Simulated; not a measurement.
**bcc W (1 1 0) on monoclinic HfO2 (0 1 0), 1 Mg on Hf sites of the substrate and one O taken out at each interface (film strained to the substrate, started from cuts of the bulks and a machine-learned relaxation; slabs Mg2Hf10O22 and W16, which can lie off the formulas)**

A periodic stack without vacuum, bcc W (1 1 0) on monoclinic HfO2 (0 1 0), 1 Mg on Hf sites of the substrate and one O taken out at each interface (film strained to the substrate, started from cuts of the bulks and a machine-learned relaxation; slabs Mg2Hf10O22 and W16, which can lie off the formulas): substrate slab Mg2Hf10O22, film W16, surface cells [[0, 1], [-1, 0]] and [[-2, 0], [-3, -2]], film strained by -3.0 and -2.1 %, outermost planes Hf/Hf and W/W as cut, which need not be the usual terminations and can put a slab off its formula.

The start was prepared with a machine-learned potential, and the result is one local minimum, with the in-plane cell held and forces under 0.04 eV/Å; the film can end far from its bulk form.

Method: PBE (plane waves to 420 eV, PAW). No spin–orbit coupling; the runs are not spin-polarised. Its k-point mesh 5×5×1, Fermi–Dirac width 0.05 eV.

- interface area = 27.2 Å²
- period = 26.98 Å
- heights between the nearest atoms of the two slabs at the two interfaces = 1.72 and 1.73 Å
- Mg–W contacts across the interfaces within 1.22 times the sum of covalent radii = 8, mean 2.98 Å
- Hf–W contacts across the interfaces within 1.22 times the sum of covalent radii = 2, mean 3.88 Å
- O–W contacts across the interfaces within 1.22 times the sum of covalent radii = 2, mean 1.94 Å

```xyz
50
Lattice="5.3520 -0.0004 0.0703 0.8651 5.0870 0.1229 -2.0848 -0.6741 26.9444" Properties=species:S:1:pos:R:3 pbc="T T T"
Mg     2.1650     2.6953     1.1644
Hf     4.4912     4.1007     6.0748
Hf     1.8129     3.9126     4.0075
Hf     4.4157     1.9641     3.2150
O      5.5027     5.1902     4.3312
O      2.7794     5.1753     5.3802
O      3.8962     1.2907     1.3483
O      0.5581     2.7370     5.1604
O      0.8210     2.6040     2.6034
O      3.2386     3.5811     2.6267
O      3.2475     2.6406     4.9976
Hf     1.8806     1.7639     6.5087
Hf     4.4243     3.9833    11.3132
Hf     1.7636     3.9865     9.1440
Hf     4.5394     1.7595     8.6781
O      0.9490     0.6803     7.9567
O      4.4930    -0.0195     9.7456
O      1.7731    -0.0463    10.5965
O      3.6687     0.7062     7.1011
O      0.5327     2.5580    10.1768
O      0.4156     3.1893     7.5872
O      3.1110     3.1712     7.6359
O      3.1918     2.5770    10.1808
Hf     1.8085     1.6433    11.7486
Mg     4.1014     3.0515    16.6519
Hf     1.8591     3.7769    14.5876
Hf    -0.8721     1.8405    13.7452
O      0.7915     0.5587    13.4828
O      1.5069    -0.6323    16.3394
O      3.5209     0.5733    12.4407
O      0.1052     3.1405    15.1547
O      0.4023     3.0228    12.6081
O      3.0580     3.1076    12.8166
O      3.0380     2.1659    15.1829
W      3.9737    -0.5491    18.9797
W      1.2878    -0.5379    18.2606
W      2.9988     1.9565    19.0682
W      0.3586     1.9716    18.9769
W      2.1085     0.6360    21.1853
W     -0.5358     0.6396    21.1553
W      1.2158     3.2112    21.2369
W      3.8712     3.2093    21.2741
W      0.3105     1.8649    23.4851
W      2.9660     1.8629    23.5222
W     -1.4998    -0.6521    23.4105
W      1.2079    -0.6491    23.4509
W      3.8233     3.1027    25.7822
W      1.1824     3.1179    25.6908
W      2.0300     0.5252    26.3682
W     -0.6568     0.5365    25.6561
```
